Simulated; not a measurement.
**Pressure series in ZnGeP2**

Start from ZnGeP₂ in the chalcopyrite structure (space group I-42d, No. 122; a = 5.424 Å, c = 10.709 Å).

Cell and atoms are relaxed at each pressure.

Calculations: PBEsol/PAW, no spin-orbit coupling.

```json
[
 {"P (GPa)": "-0.99", "V (Å³/atom)": "19.936"},
 {"P (GPa)": "0.90", "V (Å³/atom)": "19.487"},
 {"P (GPa)": "2.11", "V (Å³/atom)": "19.229"},
 {"P (GPa)": "4.50", "V (Å³/atom)": "18.764"},
 {"P (GPa)": "9.00", "V (Å³/atom)": "18.028"},
 {"P (GPa)": "15.00", "V (Å³/atom)": "17.237"},
 {"P (GPa)": "22.48", "V (Å³/atom)": "16.449"},
 {"P (GPa)": "29.98", "V (Å³/atom)": "15.808"}
]
```

**Question.** Fit a third-order Birch–Murnaghan equation of state.

**Answer.** Least squares on P(V) = (3B₀/2)[(V₀/V)^(7/3) − (V₀/V)^(5/3)]·[1 + (3/4)(B₀′ − 4)((V₀/V)^(2/3) − 1)] gives V₀ = 19.69 Å³/atom, B₀ = 84 GPa and B₀′ = 4.4.

Between the base and pressure 9 GPa the gap moves from 1.07 eV to 0.92 eV, a mean slope of -17 meV/GPa.

Load acts through the strain it causes; cell and atoms are relaxed under it. Stability against distortions was not tested. No other phases were tried under pressure.
